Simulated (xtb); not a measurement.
xtb 6.7.1, GFN1-xTB: Mo(NtBu)(S)(F)(OSiH3) (CC(C)(C)[N]=[Mo]([F])(=[S])[O][SiH3]), 22 atoms. The geometry is a generated start, not checked to be a minimum at this level.

```
Property                  Result
-----------------  -------------
run flags                 --grad
method                  GFN1-xTB
--acc                1 (default)
--etemp (K)        300 (default)
basis functions               82
valence electrons             62
```

```xyz
22

Mo     0.8038     1.1058     1.5067
N     -0.3557     0.4006     0.4360
C     -1.1573    -0.5837    -0.1738
C     -2.4339    -0.7559     0.6646
C     -1.5097    -0.1826    -1.6146
C     -0.3373    -1.8890    -0.1693
H     -3.0772    -1.5227     0.2388
H     -2.1582    -1.0376     1.6824
H     -2.9751     0.1878     0.6968
H     -2.1347    -0.9441    -2.0733
H     -2.0441     0.7649    -1.6138
H     -0.5980    -0.0686    -2.1960
H     -0.9016    -2.7004    -0.6180
H      0.5895    -1.7353    -0.7257
H     -0.0835    -2.1441     0.8602
S      1.5134    -0.4432     2.8232
F     -0.1112     2.2507     2.5854
O      2.2408     1.5909     0.5330
Si     3.4520     1.8707    -0.5090
H      3.0259     1.3076    -1.8018
H      4.6339     1.1982     0.0390
H      3.6181     3.3303    -0.5709
```

Charge 0 and multiplicity 1 are set for this test and not shown to be the ground state.

One run each on 1 thread. Values of broydamp tried: 0.02, 0.05, 0.1, 0.2, 0.4 (default), 0.6, 0.8, 1.

Problem. Predict the course of the SCC iterations along this series.

Solution. Fewest SCC iterations, within one of each other: 0.2 with 13, 0.4 (default) with 12, 0.6 with 12. The count rises to 20 at 0.02. All converge to one solution.

| broydamp | SCC iterations | end |
|---|---|---|
| 0.02 | 20 | same solution |
| 0.05 | 18 | same solution |
| 0.1 | 16 | same solution |
| 0.2 | 13 | same solution |
| 0.4 (default) | 12 | same solution |
| 0.6 | 12 | same solution |
| 0.8 | 14 | same solution |
| 1 | 16 | same solution |
